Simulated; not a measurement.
# Unnamed-code run on CrIn3 (R-3m, 4 atoms in the cell): self-consistent single point

Computed with LDA (PW92), PAW files made with PBE (plane waves; the unnamed code).

Input as run:

Unnamed-code input:
```yaml
crystal:
  lattice:
    - [1.555465, 0.898048, 10.283010]
    - [-1.555465, 0.898048, 10.283010]
    - [0.000000, -1.796096, 10.283010]
  atoms:
    - { symbol: Cr, position: [0.000000, 0.000000, 0.000000], spin: 3.0 }
    - { symbol: In, position: [0.736197, 0.736197, 0.736197] }
    - { symbol: In, position: [0.263803, 0.263803, 0.263803] }
    - { symbol: In, position: [0.500000, 0.500000, 0.500000] }
kpoints:
  mp_grid: { grid: [8, 8, 8] }
hamiltonian:
  xc: lda
  pseudopotentials: { paw: { folder: ./paw }, kind: paw }
magnetization:
  spin_polarized: true
scf:
  occupations: { method: cold, width: 0.05 }
output:
  forces: true
  eigenvalues: true
  stress: true
```

The program printed (abridged):

```
WARN basis.ecutwfc = 420 eV, the default
WARN dft: RAYON_NUM_THREADS=1 ignored (pool sized by the plan → 1); use --threads N
basis.fft_grid_basis auto: the FFT boxes are laid along the combinations [[1, 0, -1], [0, 1, -1], [0, 0, 1]] of the cell's own vectors, 3.111, 3.111 and 10.439 …
Pseudopotentials: kind: paw
Pseudopotential: Cr, paw, valence charge 14
Pseudopotential: In, paw, valence charge 13
Crystal: 4 atoms, lattice volume = 86.185 Å³
Basis set: ecut = 420 eV, 1655 PW (Γ), FFT grids on a1−a3, a2−a3, a3
Bands: 34, of which v1, the nominal top of the filled ones, is band 27 counted from 1 (26 counted from 0)
Symmetry: 12 space group operations
Space group: R-3m (ITA 166), of the structure as read, at distance tolerance 4.4e-5 Å
Magnetic group: BNS 166.97 (UNI 1327), of the structure as read, at distance tolerance 4.4e-5 Å
k-points: 65 of 512
PAW frozen core: Cr, regenerated for the run's functional, and the local potential with it
PAW frozen core: In, regenerated for the run's functional, and the local potential with it
Initial density: superposition of atomic densities (chi_scale 0.1, normalization cell)
Starting moments: Σ|m| = 3 μB on 1 of 4 sites
Initial wavefunctions: pseudopotential atomic-orbital guess
Eigensolver: davidson
Functional: x = slater, c = lda
SCF iter   1: F=—  HF=-19694.335410 eV  |F-HF|=—  |Δ(HF+E_count)|=         —  Δρ=5.97e-2 (↑5.97e-2 ↓2.08e-2)  dr2=5.50e0  dr2_m=6.64e-1  M=1.854 μB ∫|m|=2.015 μB  β_m=0.30  ethr=3.10e-3  ⟨swp⟩=6.8  Hψ=18270  notcnv=0  defer=4
Mixer restart at iter 1: flushing history
all-band conjugate gradients solve this SCF's bands
preconditioner: auto → Kerker (q_TF=auto, 2.516 Å⁻¹)
spin=Collinear: Kerker preconditioning applied to the charge; magnetization (m = ρ↑ − ρ↓) channel mixes plain (no charge-response kernel on spin).
SCF iter   2: F=—  HF=-19693.461160 eV  |F-HF|=—  |Δ(HF+E_count)|=   8.74e-1  Δρ=2.47e-2 (↑2.47e-2 ↓1.43e-2)  dr2=2.39e0  dr2_m=1.33e-1  M=2.023 μB ∫|m|=2.196 μB  β_m=0.41  ethr=3.10e-3  ⟨swp⟩=2.2  Hψ=9323  notcnv=0  defer=312
SCF iter   3: F=—  HF=-19693.085361 eV  |F-HF|=—  |Δ(HF+E_count)|=   3.76e-1  Δρ=1.02e-2 (↑1.02e-2 ↓9.93e-3)  dr2=9.86e-1  dr2_m=4.70e-2  M=2.381 μB ∫|m|=2.580 μB  β_m=0.64  ethr=3.10e-3  ⟨swp⟩=2.0  Hψ=5631  notcnv=0  defer=311
SCF iter   4: F=—  HF=-19693.002898 eV  |F-HF|=—  |Δ(HF+E_count)|=   8.25e-2  Δρ=1.08e-2 (↑1.08e-2 ↓5.31e-3)  dr2=3.38e-1  dr2_m=4.56e-2  M=2.633 μB ∫|m|=2.874 μB  β_m=0.82  ethr=1.86e-3  ⟨swp⟩=2.0  Hψ=5715  notcnv=0  defer=299
SCF iter   5: F=—  HF=-19692.963528 eV  |F-HF|=—  |Δ(HF+E_count)|=   3.94e-2  Δρ=6.32e-3 (↑6.32e-3 ↓2.64e-3)  dr2=2.03e-2  dr2_m=1.54e-2  M=2.735 μB ∫|m|=2.976 μB  β_m=0.80  ethr=6.39e-4  ⟨swp⟩=2.1  Hψ=5386  notcnv=0  defer=305
SCF iter   6: F=—  HF=-19692.968062 eV  |F-HF|=—  |Δ(HF+E_count)|=   4.53e-3  Δρ=3.09e-3 (↑3.09e-3 ↓1.03e-3)  dr2=6.66e-3  dr2_m=3.23e-3  M=2.710 μB ∫|m|=2.945 μB  β_m=0.90  ethr=3.83e-5  ⟨swp⟩=2.1  Hψ=5951  notcnv=0  defer=291
SCF iter   7: F=—  HF=-19692.968690 eV  |F-HF|=—  |Δ(HF+E_count)|=   6.29e-4  Δρ=6.86e-4 (↑6.86e-4 ↓1.69e-4)  dr2=9.13e-4  dr2_m=1.18e-4  M=2.709 μB ∫|m|=2.941 μB  β_m=0.95  ethr=1.26e-5  ⟨swp⟩=2.0  Hψ=5289  notcnv=0  defer=292
SCF iter   8: F=—  HF=-19692.968642 eV  |F-HF|=—  |Δ(HF+E_count)|=   4.84e-5  Δρ=6.68e-4 (↑6.68e-4 ↓2.59e-4)  dr2=2.18e-4  dr2_m=1.66e-4  M=2.721 μB ∫|m|=2.953 μB  β_m=0.98  ethr=1.72e-6  ⟨swp⟩=2.0  Hψ=5115  notcnv=0  defer=291
SCF iter   9: F=—  HF=-19692.965566 eV  |F-HF|=—  |Δ(HF+E_count)|=         —  Δρ=2.85e-4 (↑2.85e-4 ↓2.43e-4)  dr2=1.30e-5  dr2_m=5.28e-5  M=2.703 μB ∫|m|=2.939 μB  β_m=0.98  ethr=4.12e-7  ⟨swp⟩=1.9  Hψ=4840  notcnv=0  defer=291
Mixer restart at iter 9: flushing history
iteration 9: the input's own smearing fills from here on; a Gaussian of 0.05 eV has filled iterations ahead of it
SCF iter  10: F=—  HF=-19692.965590 eV  |F-HF|=—  |Δ(HF+E_count)|=   2.41e-5  S|Δr|=    0.00e0  Δρ=1.99e-4 (↑8.16e-5 ↓1.99e-4)  dr2=6.54e-5  dr2_m=1.49e-5  M=2.698 μB ∫|m|=2.935 μB  β_m=0.99  ethr=2.46e-8  ⟨swp⟩=2.0  Hψ=7546  notcnv=0  defer=291
SCF iter  11: F=—  HF=-19692.965645 eV  |F-HF|=—  |Δ(HF+E_count)|=   5.47e-5  S|Δr|=    0.00e0  Δρ=8.24e-4 (↑8.24e-4 ↓6.36e-5)  dr2=1.09e-3  dr2_m=1.36e-4  M=2.688 μB ∫|m|=2.924 μB  β_m=0.24  ethr=2.46e-8  ⟨swp⟩=2.0  Hψ=7606  notcnv=0  defer=291  recentre
SCF iter  12: F=—  HF=-19692.965597 eV  |F-HF|=—  |Δ(HF+E_count)|=   4.82e-5  S|Δr|=    0.00e0  Δρ=1.40e-4 (↑1.36e-4 ↓1.40e-4)  dr2=8.00e-6  dr2_m=1.48e-5  M=2.694 μB ∫|m|=2.931 μB  β_m=0.55  ethr=2.46e-8  ⟨swp⟩=2.0  Hψ=7619  notcnv=0  defer=290
SCF iter  13: F=—  HF=-19692.965608 eV  |F-HF|=—  |Δ(HF+E_count)|=   1.15e-5  S|Δr|=    0.00e0  Δρ=4.00e-5 (↑2.81e-5 ↓4.00e-5)  dr2=1.25e-6  dr2_m=8.80e-7  M=2.686 μB ∫|m|=2.922 μB  β_m=0.66  ethr=1.51e-8  ⟨swp⟩=2.0  Hψ=6973  notcnv=0  defer=290
SCF iter  14: F=-19692.965609 eV  HF=-19692.965609 eV  |F-HF|=6.34e-8  |Δ(HF+E_count)|=   7.71e-7  S|Δr|=    0.00e0  Δρ=6.23e-6 (↑6.23e-6 ↓2.99e-6)  dr2=8.29e-8  dr2_m=8.59e-9  M=2.683 μB ∫|m|=2.920 μB  ethr=1.89e-10  ⟨swp⟩=8.6  Hψ=20143  notcnv=0
SCF 1 converged in 14 iterations: F = -19692.965609 eV  dr2 = 8.29e-8
Stability not checked (fill_not_monotonic)
SCF converged after 14 iterations
Magnetization: 2.6829 μB (27.8414 up, 25.1586 down)
Absolute magnetization: 2.9218 μB (∫|ρ↑−ρ↓|, with the PAW one-centre terms)
Spin contamination: 0.1755 ħ² per cell (⟨S²⟩ above its minimum at these occupations)
Per-site moments (μB) at R_I (Å): [(2.5742047777922394, 1.1540230858129257), (-0.012192822094917283, 1.1540230858129257), (-0.012192822094916657, 1.1540230858129257), (-0.01391415533335647, 1.283258527499694)]
Free energy (F): -19692.965609 eV
Harris-Foulkes:  -19692.965609 eV  (|F-HF|=6.34e-8)
Internal energy: -19692.965035 eV  (E = F + TS)
E sigma→0 (E₀):  -19692.965418 eV
Entropy (-TS):   -0.000574 eV (-0.143 meV/atom)
Fermi energy:    11.849583 eV
--- Per-component energies (eV) ---
  E_band       = -249.975949
  E_kinetic    = 959.152824
  E_local      = -4960.156753  (includes V_loc(G=0)·N_el)
  E_nonlocal   = 1040.858374
  E_hartree    = 2116.605138
  E_xc         = -542.757836
  E_vxc        = -420.444356  (∫ρ·V_xc dr)
  E_paw        = -13369.864556  (= ΣΔE_a)
  E_vpaw       = -1102.584349  (= ΣTr[D̂ρ^β])
  E_aug_tail   = 0.001080  (compensation charges beyond the density's cutoff)
  E_ewald      = -4938.022036
  E_core_change = 1.218729  (= ΣΔE_core)
  E_smearing   = -0.000574  (= −TS)
  E_closure    = -0.000000  (closes the sum)
  Σ components = -19692.965609   (vs F -19692.965609, Δ=0.00e0)
--- Forces (eV/Å), atoms counted from 1 ---
  atom   1  Cr     0.00000000     0.00000000     0.00000000
  atom   2  In     0.00000000     0.00000000    -0.02116339
  atom   3  In    -0.00000000    -0.00000000     0.02116339
  atom   4  In    -0.00000000     0.00000000     0.00000000
  max |Σ_I F_I| component: 6.73e-29 eV/Å
--- Stress (GPa, compression-positive) ---
       -1.396455      -0.000000      -0.000000
       -0.000000      -1.396455      -0.000000
        0.000000      -0.000000      -4.356743
  P = ⅓ Tr σ = -2.3832 GPa (-23.832 kbar)
  The stress holds the Pulay correction. Without it, at fixed plane waves, as pw.x and ABINIT print it: P = -2.4054 GPa
--- Band table (eV; the first three rows and the last of 130) ---
  k-point 0 ↑: bands = ["-59.8360", "-31.5827", "-31.4620", "-31.4620", "-3.0279", "-2.9094", "-2.9094", "-2.8945", "-2.8781", "-2.8017", "-2.8017", "-2.7939", "-2.7939", "-2.5902", "-2.5902", "-2.4670", "-2.4670", "-2.4665", "-2.4665", "1.8549", [...]
  k-point 1 ↑: bands = ["-59.8346", "-31.5809", "-31.4754", "-31.4653", "-2.9953", "-2.9149", "-2.8655", "-2.8562", "-2.8393", "-2.7987", "-2.7853", "-2.7324", "-2.7229", "-2.6344", "-2.6014", "-2.5244", "-2.5149", "-2.4815", "-2.4698", "2.2042", [...]
  k-point 2 ↑: bands = ["-59.8311", "-31.5766", "-31.5075", "-31.4733", "-3.0553", "-2.9391", "-2.9292", "-2.8087", "-2.7861", "-2.6670", "-2.6648", "-2.6437", "-2.6424", "-2.6172", "-2.6021", "-2.5528", "-2.5463", "-2.5023", "-2.4838", "3.2763", [...]
  k-point 64 ↓: bands = ["-57.2950", "-29.0323", "-29.0154", "-29.0154", "-3.0316", "-2.9144", "-2.9144", "-2.8962", "-2.8862", "-2.8027", "-2.8027", "-2.8025", "-2.8025", "-2.5932", "-2.5932", "-2.4733", "-2.4733", "-2.4544", "-2.4544", "2.1594", [...]
```

The run converged in 14 iterations.

The starting cell comes from a database of computed structures (which also holds hypothetical and non-ambient phases and stackings), without a prior relaxation at this level. With one magnetic atom in the cell only a parallel order is possible. The unnamed code's pressure includes its estimate of the finite-basis (Pulay) stress.
